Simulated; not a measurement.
**Thickness series in TaC**

The parent structure is TaC in the rock salt structure (space group Fm-3m, No. 225; a = 4.4759 Å). Axes: x, y, z lie along the cube axes.

Free-standing slabs (2 atom(s) a layer) normal to the z axis with 15 Å of vacuum; in-plane cell held at bulk.

Method: PBE, without spin-orbit coupling.

Notes on the quantities. excess energy per area of both faces: slab less bulk energy over the cell's area: twice a surface energy; uncertain by up to 0.2 J/m²; layer's space group: with vacuum.

```csv
case,shortest interatomic distance,excess energy per area of both faces,thickness between the outermost nuclei,layer's space group
base,223.8 pm,–,–,–
1 layer,223.8 pm,–,–,P4/mmm (No. 123)
2 layers,(withheld),(withheld),2.29 Å,P4/nmm (No. 129)
3 layers,208.6 pm,3.1 J/m²,4.65 Å,P4/mmm (No. 123)
4 layers,205.0 pm,3.1 J/m²,6.82 Å,P4/nmm (No. 129)
5 layers,210.8 pm,3.1 J/m²,9.10 Å,P4/mmm (No. 123)
6 layers,207.9 pm,2.9 J/m²,11.31 Å,P4/nmm (No. 129)
7 layers,206.5 pm,3.1 J/m²,13.52 Å,P4/mmm (No. 123)
```

Question: What belongs in the blanks?

Answer: 
- 2 layers, shortest interatomic distance: 215.8 pm
- 2 layers, excess energy per area of both faces: 3.4 J/m²

The excess energy carries the mismatch between the slab's and the bulk's meshes. No phonon test of stability was made. All final runs are without spin polarisation. An odd electron count without spin: TaC.
